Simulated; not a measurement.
Starting geometry of a relaxation of a model of amorphous silicon nitride (Si₃₀N₄₀), as a machine-learned potential (CHGNet) and a short ab initio anneal left it, thermal displacements included (the thermostat lags, so the frame can be far hotter than the set 300 K). It is a model cell: composition and starting density were chosen by hand, and all elements were melted together.

```xyz
70
Lattice="9.4768 0.0000 0.0000 0.0000 9.4768 0.0000 0.0000 0.0000 9.4768" Properties=species:S:1:pos:R:3 pbc="T T T"
Si     3.5937     9.3848     7.6461
Si     9.0888     7.6011     1.4509
Si     8.2642     5.4512     2.4917
Si     3.2987     2.8625     7.0627
Si     7.2968     2.5148     1.8363
Si     1.1759     7.8877     8.3310
Si     1.5859     7.2406     2.8046
Si     9.3188     1.6900     4.0943
Si     1.9525     4.9940     7.4584
Si     1.9267     6.0875     5.1962
Si     6.2100     0.7313     3.1336
Si     4.1072     9.2929     0.9785
Si     8.9789     0.6020     9.4549
Si     6.2764     3.7802     6.8007
Si     1.3485     9.1824     5.3017
Si     6.0998     1.3606     8.4503
Si     9.0562     2.9013     0.0952
Si     4.1568     1.6605     5.1388
Si     8.8820     4.3537     5.1518
Si     2.8550     6.6795     0.1574
Si     4.6264     6.5584     7.1348
Si     6.1710     7.4058     2.7488
Si     1.6023     0.7448     2.0387
Si     3.9289     2.4555     2.3249
Si     4.4340     4.2160     9.2094
Si     6.3578     5.9900     4.7076
Si     2.1144     3.5324     4.5278
Si     8.3551     1.5680     6.7231
Si     3.7949     5.4280     2.6175
Si     6.1576     9.0180     5.8927
N      1.3598     0.8047     3.7701
N      1.4537     6.2126     8.8158
N      3.0136     3.6598     8.5434
N      2.8349     8.3471     9.2614
N      7.8796     1.3146     3.0200
N      4.9725     8.2535     6.9903
N      0.5932     1.6036     1.0278
N      5.4470     8.8372     2.0116
N      9.3175     1.7607     8.1604
N      9.2335     0.5592     5.5790
N      5.9975     5.4799     6.3454
N      7.4787     6.8363     1.8421
N      5.1674     6.0737     3.5073
N      7.6189     5.0126     4.1179
N      4.2778     5.9598     8.8724
N      6.9748     0.7243     7.0558
N      7.4426     1.4990     0.3988
N      5.9952     3.3579     8.5590
N      4.8989     2.7403     6.2485
N      5.6683     2.2323     2.5082
N      0.3383     6.1202     2.1870
N      2.9697     6.7599     1.9121
N      7.8654     3.2183     6.0740
N      0.3278     3.3512     4.2467
N      6.6212     7.7004     4.7112
N      0.3394     5.5803     6.0507
N      3.1599     1.0873     6.3081
N      9.1343     8.3700     9.2477
N      3.3629     2.4616     4.0380
N      1.0107     8.6274     1.9013
N      3.2361     1.0599     1.8282
N      8.2411     3.9002     1.4082
N      5.4061     0.5399     4.6243
N      2.0991     8.6116     6.9902
N      3.0785     5.9702     6.4680
N      2.6873     5.0079     4.0358
N      4.8324     0.4672     8.9596
N      1.8090     7.6499     4.4556
N      2.1413     3.6404     6.2816
N      3.9404     3.9877     1.4998
```

These are PBE, scalar-relativistic without spin-orbit coupling (plane waves to 420 eV, PAW) values and carry that method's errors. Sampling: the zone centre alone; Fermi-Dirac width 0.02 eV; no spin polarisation. The cell may change its shape at fixed volume.

Cut-offs for bonds: Si-Si 2.60 Å, Si-N 2.16 Å, N-N 1.70 Å. Two cations that share two anions don't count as bonded, nor two that share one unless they lie closer than Si-Si 2.38 Å.

What does the relaxation do?

The energy falls by 151 meV/atom in 11 steps, and the largest force component goes from 5.69 to 0.011 eV/Å. Self-consistency was reached. Stress components of up to 5.7 GPa stay. Mean coordination at one set of cut-offs (metal atoms count anions alone where O, N, F or Cl are present): Si 4.03 to 4.07, N 3.02 to 3.05.

How do the atoms move (Å, apart from the cell's own change and a common shift)?


```json
[
 {"atom": "Si17", "dx": "0.34", "dy": "-0.03", "dz": "0.34"},
 {"atom": "N67", "dx": "-0.24", "dy": "0.24", "dz": "-0.18"},
 {"atom": "N47", "dx": "-0.18", "dy": "-0.35", "dz": "-0.02"},
 {"atom": "N64", "dx": "-0.33", "dy": "0.13", "dz": "0.12"},
 {"atom": "N39", "dx": "-0.13", "dy": "0.25", "dz": "0.20"},
 {"atom": "N40", "dx": "0.07", "dy": "0.31", "dz": "0.13"},
 {"atom": "Si15", "dx": "0.11", "dy": "0.27", "dz": "0.14"},
 {"atom": "N66", "dx": "-0.21", "dy": "0.16", "dz": "-0.15"},
 {"atom": "N59", "dx": "0.07", "dy": "0.23", "dz": "-0.17"},
 {"atom": "Si5", "dx": "0.03", "dy": "-0.28", "dz": "0.00"},
 {"atom": "N56", "dx": "0.27", "dy": "-0.08", "dz": "0.01"},
 {"atom": "N45", "dx": "0.26", "dy": "-0.04", "dz": "0.02"},
 {"atom": "N53", "dx": "-0.05", "dy": "0.16", "dz": "0.21"},
 {"atom": "Si1", "dx": "-0.06", "dy": "-0.23", "dz": "-0.11"},
 {"atom": "N37", "dx": "-0.16", "dy": "-0.14", "dz": "0.15"},
 {"atom": "Si20", "dx": "0.24", "dy": "-0.08", "dz": "-0.02"},
 {"atom": "N44", "dx": "0.19", "dy": "0.17", "dz": "0.03"},
 {"atom": "Si12", "dx": "0.04", "dy": "0.12", "dz": "-0.20"},
 {"atom": "N69", "dx": "-0.11", "dy": "-0.17", "dz": "-0.12"},
 {"atom": "N36", "dx": "-0.13", "dy": "-0.09", "dz": "-0.17"},
 {"atom": "N34", "dx": "0.22", "dy": "-0.06", "dz": "-0.03"},
 {"atom": "Si28", "dx": "-0.01", "dy": "0.21", "dz": "0.08"},
 {"atom": "Si23", "dx": "-0.05", "dy": "-0.15", "dz": "0.14"},
 {"atom": "Si10", "dx": "0.06", "dy": "0.19", "dz": "0.06"},
 {"atom": "N50", "dx": "0.01", "dy": "-0.11", "dz": "-0.17"},
 {"atom": "Si4", "dx": "-0.09", "dy": "-0.17", "dz": "-0.05"},
 {"atom": "N60", "dx": "0.01", "dy": "-0.20", "dz": "0.02"},
 {"atom": "N32", "dx": "0.13", "dy": "-0.07", "dz": "-0.11"},
 {"atom": "Si9", "dx": "-0.01", "dy": "-0.05", "dz": "-0.18"},
 {"atom": "N52", "dx": "0.12", "dy": "-0.13", "dz": "-0.05"},
 {"atom": "Si16", "dx": "0.00", "dy": "0.15", "dz": "0.09"},
 {"atom": "N62", "dx": "0.01", "dy": "-0.16", "dz": "0.07"},
 {"atom": "N57", "dx": "-0.06", "dy": "-0.11", "dz": "-0.12"},
 {"atom": "N49", "dx": "-0.09", "dy": "0.14", "dz": "0.05"},
 {"atom": "N43", "dx": "0.13", "dy": "-0.03", "dz": "-0.11"},
 {"atom": "Si2", "dx": "0.02", "dy": "-0.11", "dz": "-0.13"},
 {"atom": "N35", "dx": "-0.06", "dy": "-0.07", "dz": "0.14"},
 {"atom": "N61", "dx": "-0.07", "dy": "-0.03", "dz": "-0.15"},
 {"atom": "Si18", "dx": "0.09", "dy": "0.10", "dz": "-0.08"},
 {"atom": "N55", "dx": "0.05", "dy": "0.14", "dz": "-0.06"},
 {"atom": "Si13", "dx": "-0.13", "dy": "-0.02", "dz": "-0.07"},
 {"atom": "Si6", "dx": "0.09", "dy": "-0.04", "dz": "0.11"},
 {"atom": "Si8", "dx": "-0.04", "dy": "-0.13", "dz": "0.06"},
 {"atom": "Si7", "dx": "0.07", "dy": "-0.12", "dz": "-0.02"},
 {"atom": "Si26", "dx": "0.08", "dy": "0.08", "dz": "0.08"},
 {"atom": "N54", "dx": "-0.07", "dy": "-0.07", "dz": "-0.10"},
 {"atom": "N33", "dx": "-0.06", "dy": "0.02", "dz": "-0.12"},
 {"atom": "Si30", "dx": "-0.13", "dy": "0.00", "dz": "-0.04"},
 {"atom": "Si21", "dx": "0.05", "dy": "-0.12", "dz": "0.02"},
 {"atom": "Si27", "dx": "-0.10", "dy": "0.03", "dz": "-0.07"},
 {"atom": "N51", "dx": "0.01", "dy": "-0.04", "dz": "-0.12"},
 {"atom": "Si29", "dx": "-0.01", "dy": "-0.05", "dz": "0.11"},
 {"atom": "N46", "dx": "-0.10", "dy": "0.07", "dz": "0.03"},
 {"atom": "Si24", "dx": "0.09", "dy": "0.05", "dz": "-0.06"},
 {"atom": "Si11", "dx": "-0.10", "dy": "-0.05", "dz": "0.00"},
 {"atom": "N68", "dx": "-0.03", "dy": "0.11", "dz": "0.04"},
 {"atom": "Si14", "dx": "-0.08", "dy": "0.05", "dz": "0.07"},
 {"atom": "Si3", "dx": "0.06", "dy": "-0.10", "dz": "-0.01"},
 {"atom": "Si19", "dx": "0.01", "dy": "0.03", "dz": "0.10"},
 {"atom": "N58", "dx": "0.05", "dy": "-0.03", "dz": "-0.08"},
 {"atom": "N48", "dx": "-0.09", "dy": "0.02", "dz": "0.04"},
 {"atom": "N70", "dx": "0.08", "dy": "0.05", "dz": "0.02"},
 {"atom": "N65", "dx": "0.03", "dy": "0.05", "dz": "0.07"},
 {"atom": "N31", "dx": "-0.05", "dy": "0.04", "dz": "0.07"},
 {"atom": "Si22", "dx": "-0.04", "dy": "0.05", "dz": "0.04"},
 {"atom": "N42", "dx": "0.03", "dy": "0.02", "dz": "0.06"},
 {"atom": "N63", "dx": "-0.03", "dy": "0.06", "dz": "0.03"},
 {"atom": "Si25", "dx": "0.01", "dy": "-0.02", "dz": "0.06"},
 {"atom": "N41", "dx": "-0.01", "dy": "0.05", "dz": "0.03"},
 {"atom": "N38", "dx": "-0.03", "dy": "-0.02", "dz": "0.04"}
]
```
